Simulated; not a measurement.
Start of a relaxation of alpha cristobalite (1 0 1) on alpha Ga2O3 (0 0 1) (film strained to the substrate, started from cuts of the bulks and a machine-learned relaxation; slabs Ga24O36 and Si10O20, which can lie off the formulas), prepared with a machine-learned potential:

```xyz
90
Lattice="8.7604 0.0000 0.1095 0.0000 5.0578 -0.0181 0.3597 -0.5239 28.1087" Properties=species:S:1:pos:R:3 pbc="T T T"
Ga     4.4889     2.5196     5.5630
Ga     0.0851    -0.0024     5.5355
Ga     3.0917    -0.0057     3.0856
Ga     7.4237     2.5080     3.1471
Ga     5.9460    -0.0090     4.9534
Ga     1.5802     2.5204     4.9245
Ga     2.9920     0.0032     7.2084
Ga     7.3692     2.5264     7.2474
O      1.4843     0.7689     4.0642
O      5.8476     3.2737     4.1795
O      4.4805     0.9722     4.1576
O      0.1253     3.4763     4.0621
O      4.5933     4.2809     6.4046
O      0.2248     1.7577     6.3631
O      7.2515     4.2885     6.4380
O      2.8703     1.7721     6.3803
O      5.9208     1.5203     6.4359
O      1.5350     4.0672     6.3523
O      7.5638     0.7792     4.2133
O      3.1509     3.3046     4.0778
Ga     2.9382     0.0214    10.1443
Ga     7.3102     2.5430    10.1465
Ga     5.8910     0.0012     7.8848
Ga     1.5175     2.5337     7.8315
Ga     4.3990     2.5455     9.5141
Ga     0.0355     0.0073     9.4533
Ga     5.8021     0.0205    11.9920
Ga     1.4673     2.5628    11.9324
O      4.2887     0.7834     8.6630
O      8.6624     3.3056     8.7011
O      2.9650     3.5398     8.6284
O      7.3521     0.9965     8.7058
O      3.0366     1.8004    10.8919
O      7.4088     4.2989    10.9886
O      5.7370     1.7626    10.9744
O      1.3275     4.2846    10.8573
O      4.4041     4.0941    10.9113
O      8.7663     1.5851    10.9994
O      1.6328     0.7705     8.6295
O      6.0135     3.2909     8.6815
Ga     6.0224    -0.0079     1.3429
Ga     1.6237     2.5106     1.6562
Ga     4.3265     2.5520    12.3698
Ga     0.0109     0.0294    12.2789
Ga     2.8819     0.0406    13.7657
Ga     7.2654     2.5545    13.3875
Ga     4.5573     2.5302     2.7116
Ga     0.1305    -0.0178     2.7070
O      7.2165     0.7644    13.2532
O      2.8131     3.3401    13.1646
O      5.7524     3.5042    13.2280
O      1.4059     0.9756    13.1201
O      1.6772     4.3020     1.8040
O      6.0732     1.7430     1.9319
O      4.4498     4.2232     1.8545
O      8.8004     1.6648     1.8947
O      3.1434     1.5698     1.8251
O      7.4950     4.0938     1.9479
O      4.4486     0.8536    13.1958
O      0.0856     3.3993    13.1605
Si     2.2480     1.3033    16.6091
Si     4.7938     3.7530    18.6541
O      2.6533     0.1274    15.6230
O      5.1848     3.4608    17.1286
O      9.5887     1.0554    17.5170
O      3.1599     3.5134    18.8356
Si     6.0932     1.2603    19.9653
Si     1.9337     3.3829    19.8879
Si     1.9628     3.9543    22.9142
Si     0.4009     0.8518    18.9912
O      7.5920     1.1257    19.3185
O      5.0909     0.2135    19.2336
O      2.4568     3.7124    21.3805
O      5.5652     2.7763    19.7329
O      1.3169     1.8726    19.8720
O      6.1244     1.0043    21.5725
O      0.7328     4.3859    19.4208
O      0.3502     3.6924    22.9512
Si     3.1377     1.4199    24.2943
Si     7.8014     3.4363    23.9824
Si     8.2073     4.5122    26.9215
Si     6.1405     0.9050    23.1936
O      4.7113     1.2200    23.8764
O      2.2504     0.4575    23.2867
O      8.2231     3.6370    25.5545
O      2.7741     2.9731    23.9115
O      7.2691     1.9218    23.7942
O      2.6899     1.0440    25.8017
O      6.6067     4.4564    23.5883
O      6.7560     4.5908    27.5872
```

Calculation: PBE (plane waves to 420 eV, PAW). No spin–orbit coupling; the runs are not spin-polarised. Its k-point mesh 3×5×1, Fermi–Dirac width 0.05 eV.

Held fixed: cell quantities a, b, gamma; free forces relaxed under 0.04 eV/Å.

Q: What does it relax into, and how much energy is released?

A: The energy falls by 13.008 eV, and the end has space group P1.

```xyz
90
Lattice="8.7611 -0.0010 -0.0183 0.0002 5.0574 -0.0646 -0.0313 -0.7874 26.5999" Properties=species:S:1:pos:R:3 pbc="T T T"
Ga     4.2728     2.8822     4.7899
Ga    -0.0857     0.3789     4.8290
Ga     2.7535     0.4180     2.4341
Ga     7.2591     2.8696     2.5283
Ga     5.6863     0.3721     4.1672
Ga     1.3804     2.9071     4.2509
Ga     2.8332     0.3914     6.4854
Ga     7.2026     2.9370     6.4111
O      1.2092     1.1772     3.3490
O      5.6312     3.6376     3.2567
O      4.2617     1.4183     3.3311
O     -0.0976     3.8896     3.3317
O      4.4162     4.6726     5.5341
O      0.0167     2.1484     5.5909
O      7.0667     4.6815     5.5209
O      2.6871     2.1504     5.6315
O      5.7536     1.9171     5.5831
O      1.3579     4.4518     5.5963
O      7.2432     1.0999     3.2395
O      2.8988     3.7157     3.3249
Ga     2.8399     0.4339     9.3750
Ga     7.2208     2.9579     9.2707
Ga     5.7594     0.4125     7.0835
Ga     1.3741     2.9340     7.1211
Ga     4.3009     2.9571     8.7230
Ga    -0.0849     0.4239     8.7819
Ga     5.7445     0.4545    11.2006
Ga     1.4051     2.9847    11.1977
O      4.1660     1.1912     7.8654
O      8.5287     3.7209     7.8272
O      2.8480     3.9486     7.8423
O      7.2324     1.4042     7.8619
O      2.9489     2.2161    10.1251
O      7.3213     4.7139    10.1239
O      5.6632     2.1857    10.1463
O      1.2524     4.7050    10.1110
O      4.3232     4.5215    10.0963
O      8.6857     2.0131    10.1553
O      1.4946     1.1740     7.8922
O      5.8831     3.7016     7.8161
Ga     4.4925     0.8051    -0.2091
Ga     1.2814     2.8633     0.9413
Ga     4.2817     2.9885    11.5320
Ga    -0.0481     0.4605    11.5825
Ga     2.8594     0.4804    12.8843
Ga     7.2216     2.9960    12.4331
Ga     4.2398     3.0356     1.9472
Ga    -0.2373     0.2941     1.9095
O      7.1713     1.2004    12.4354
O      2.7837     3.7591    12.3984
O      5.6978     3.9458    12.4072
O      1.3523     1.4168    12.4263
O      1.3053     4.6568     1.0059
O      5.4905     2.3366     0.5364
O      4.0176     4.7371     1.1291
O      8.4643     1.9878     1.0878
O      2.8494     1.9768     1.0674
O      7.1763     4.1893     1.0041
O      4.4169     1.3068    12.4014
O      0.0488     3.8408    12.4367
Si     2.5475     1.0121    16.2515
Si     4.4360     2.1888    18.4963
O      2.8566     0.5143    14.8397
O      3.6021     1.8924    17.0708
O      9.9418     0.6097    16.9635
O      3.3006     2.5342    19.5952
Si     6.2517    -0.3833    19.0876
Si     1.6812     2.6693    19.7975
Si     1.7947     2.6113    22.7783
Si     0.4905     0.1312    18.4295
O      7.6416    -0.0366    18.2672
O      5.5101    -1.6683    18.3665
O      1.3422     3.1590    21.2805
O      5.2094     0.8420    18.8846
O      0.9065     1.2585    19.5082
O      6.5731    -0.6265    20.6408
O      1.1645     3.7528    18.6847
O      0.4419     2.3631    23.6318
Si     3.4763     0.1379    23.4502
Si     7.6234     1.9633    23.6234
Si     6.3518     2.7285    26.3098
Si     6.3717    -0.5573    22.2931
O      4.8408    -0.1250    22.5667
O      2.6717    -1.2868    23.5314
O      7.2191     1.8939    25.1883
O      2.6092     1.2215    22.5501
O      7.4397     0.5074    22.8999
O      3.6544     0.7571    24.9142
O      6.7329     3.0090    22.7433
O      5.6035     3.8816    25.4831
```
